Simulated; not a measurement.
A run: CsPbCl3 with a change (tensor shear ε_xz = −1.32 %); PBE, PAW, 420 eV (spin-orbit coupling left out), earlier PAW set.

Input:

Input:
```yaml
crystal:
  lattice:
    - [5.7356514653, 0, -0.0757105993]
    - [0, 5.7356514653, 0]
    - [-0.0757105993, 0, 5.7356514653]
  atoms:
    - { symbol: Cs, position: [0, 0, 0] }
    - { symbol: Pb, position: [0.5, 0.5, 0.5] }
    - { symbol: Cl, position: [0, 0.5, 0.5] }
    - { symbol: Cl, position: [0.5, 0.5, 0] }
    - { symbol: Cl, position: [0.5, 0, 0.5] }
basis: { ecutwfc: 420, ecutrho_ratio: 4, xc_grid: 2, fft_grid_basis: typed }
kpoints: { mp_grid: { grid: [6, 6, 6] } }
hamiltonian:
  xc: pbe
  dispersion: none
  pseudopotentials: { paw: { folder: ./paw }, kind: paw }
scf: { occupations: { method: fermi_dirac, width: 0.05 }, convergence: { dr2_threshold: 0.0000000005 } }
relax: { f_tol: 0.005, max_steps: 50 }
output: { forces: true, stress: true }
checkpoint: { write: state.ck, write_every: 1000 }
```

Output (explanatory and most iteration lines left out):

```
Relaxation: its limit of steps is 50 (relax.max_steps)
Pseudopotential: Cs, paw, valence charge 9
Pseudopotential: Pb, paw, valence charge 14
Pseudopotential: Cl, paw, valence charge 7
Crystal: 5 atoms, lattice volume = 188.657 Å³
Basis set: ecut = 420 eV, 3735 PW (Γ), exchange–correlation on 80×80×80 points (8 copies of the dense FFT grid, shifted against one another)
Bands: 27, of which v1, the nominal top of the filled ones, is band 22 counted from 1 (21 counted from 0)
Symmetry: 8 space group operations
Space group: Cmmm (ITA 65), of the structure as read, at distance tolerance 5.7e-5 Å
k-points: 52 of 216
Functional: x = pbe(κ = 0.804, μ = 0.2195149727645171), c = pbe(β = 0.06672455060314922)
SCF iter   1: F=—  HF=-20826.900756 eV  |F-HF|=—  |Δ(HF+E_count)|=         —  Δρ=2.21e-2  dr2=2.04e0  ethr=3.10e-3  ⟨swp⟩=7.1  Hψ=7220  notcnv=0
SCF iter   2: F=—  HF=-20826.224939 eV  |F-HF|=—  |Δ(HF+E_count)|=   6.76e-1  Δρ=1.10e-2  dr2=7.01e-1  ethr=3.10e-3  ⟨swp⟩=3.1  Hψ=2353  notcnv=0  defer=45
SCF 1 converged in 10 iterations: F = -20825.902914 eV  dr2 = 6.27e-11
relax step   1: F+E_penalty+E_count = -20825.90291450 eV  Δ(F+E_penalty+E_count) = +0.000e0 eV  max|allowed force component| = 9.190e-30 eV/Å  Δτ_max = 0.0000 Å  (10 SCF iters, accepted)
SCF converged after 10 iterations
Free energy (F): -20825.902914 eV
Internal energy: -20825.902914 eV  (E = F + TS)
E sigma→0 (E₀):  -20825.902914 eV
Fermi energy:    4.209604 eV
--- Forces (eV/Å), atoms counted from 1 ---
  atom   1  Cs     0.00000000     0.00000000    -0.00000000
  atom   2  Pb     0.00000000     0.00000000     0.00000000
  atom   3  Cl    -0.00000000     0.00000000    -0.00000000
  atom   4  Cl     0.00000000     0.00000000     0.00000000
  atom   5  Cl     0.00000000     0.00000000    -0.00000000
--- Stress (GPa, compression-positive) ---
        0.000574       0.000000       0.136722
        0.000000       0.002294       0.000000
        0.136722       0.000000       0.000574
  P = ⅓ Tr σ = 0.0011 GPa (0.011 kbar)
--- Relaxed structure (1 steps of the walk, 1 accepted, 0 SCFs on fresh bases) ---
  atoms:
    - { symbol: Cs, position: [0.0, 0.0, 0.0] }
    - { symbol: Pb, position: [0.5, 0.5, 0.5] }
    - { symbol: Cl, position: [-8.673617379884035e-19, 0.5, 0.5] }
    - { symbol: Cl, position: [0.5, 0.5, -8.673617379884035e-19] }
    - { symbol: Cl, position: [0.5, 0.0, 0.5] }
```

With Pb present, leaving out spin-orbit coupling can change the band edges. The cells carry an imposed strain or load. Stability against distortions was not tested. The cell was made from CsPbCl3 in the cubic perovskite structure (space group Pm-3m, No. 221) by this change: tensor shear ε_xz = −1.32 %. Many cubic perovskites are stable only at high temperature; tilts and polar distortions were not tested. This is not the structure that CsPbCl3 has at room temperature and ambient pressure.
